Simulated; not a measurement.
The (110) surface of zinc-blende GaAs in its 1x1 cell (cut with top plane As + Ga, bottom plane As + Ga), outermost plane spacing 2.03 Å in the ideal cut

Method: PBE (plane waves to 420 eV, PAW).

Slab: 18 atoms, As9Ga9, 16.3 Å thick at the start; k 6x5x1, smearing 0.025 eV, dipole-corrected; all atoms relaxed; symmetry of the start imposed; no spin, no spin-orbit, no U.

- surface energy (mean of both faces) = 35 meV/Å²
- surface energy before relaxation = 1.04 J/m²
- ionisation potential (bulk valence edge below the top vacuum level) = 4.85 eV
- electron affinity (the ionisation potential less the bulk band gap) = 4.69 eV
- energy released by relaxation = 1.39 eV
- cost = roughly 7 core-minutes
